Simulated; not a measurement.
The reference is Si (space group Ia-3, No. 206).

Space group Ia-3 (No. 206); a = 6.6016 Å, b = 6.6016 Å, c = 6.6016 Å, α = 90.00°, β = 90.00°, γ = 90.00°

```json
[
 {"atom": "Si", "site": "16c", "symmetry": ".3.", "x": "0.1023", "y": "0.1023", "z": "0.1023"}
]
```
(The calculation used a cell of 8 atoms; values per cell refer to that cell.)

Level of theory: PBEsol/PAW, no SOC.

For the base:

The band gap is zero and the volume per atom is 17.98 Å³.

Now apply this change: every Si is replaced by Cu; the structure is relaxed again.

Task: Estimate the effect on the band gap and volume per atom.

Result: The band gap remains zero; the volume per atom drops by 2.98 Å³ to 15.00 Å³.

No phonon test of stability was made. As relaxed here, Cu is a hypothetical phase, not in the database extracts checked. All final runs are without spin polarisation. This is not the structure that Si has at room temperature and ambient pressure. The zero or small gap of Si can change with the level of theory.
